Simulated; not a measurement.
Rutile IrO₂, treated with r²SCAN-D4 (plane waves, PAW).

Settings: plane-wave cutoff 560 eV, 12×12×18 k mesh (along the axes of the cell as run), Fermi–Dirac smearing 0.05 eV, no spin polarisation, scalar-relativistic PAW data made under PBE.

Shape and atoms are relaxed at each volume.

Pressure at four volumes; x = ln(V/10.553 Å³). One pressure is withheld.

```
V (Å³/atom)        x  P (GPa)
-----------  -------  -------
10.131       -0.0408        ?
10.342       -0.0202     6.27
10.553        0.0000     0.00
10.975        0.0392   -10.60
```

Pass a parabola P(x) through the three rows shown, estimate the bulk modulus and its pressure derivative near zero pressure, and predict the withheld pressure.

Slopes between the rows: (0.00 − (6.27))/(0.0000 − (-0.0202)) = -310.40 and (-10.60 − (0.00))/(0.0392 − (0.0000)) = -270.41 GPa. Their difference over the span 0.0594 is c = 39.99/0.0594 = 673.2 GPa, so P(x) = 6.27 + (-310.40)(x − (-0.0202)) + 673.2 (x − (-0.0202))(x − (0.0000)). At the middle row B = −dP/dx = −[-310.40 + 673.2 × 0.0202] = 296.8 GPa, and B′ = dB/dP = 2c/B = 4.5. At x = -0.0408 the parabola gives 13.23 GPa; the run gives 13.28 GPa. The Birch–Murnaghan fit to the energies at all volumes has B0 = 296 GPa and B′ = 4.6.

Note: the bulk modulus comes from volumes at which shape and atoms were relaxed.

Spin–orbit coupling is not included.

The program is a first-principles code.
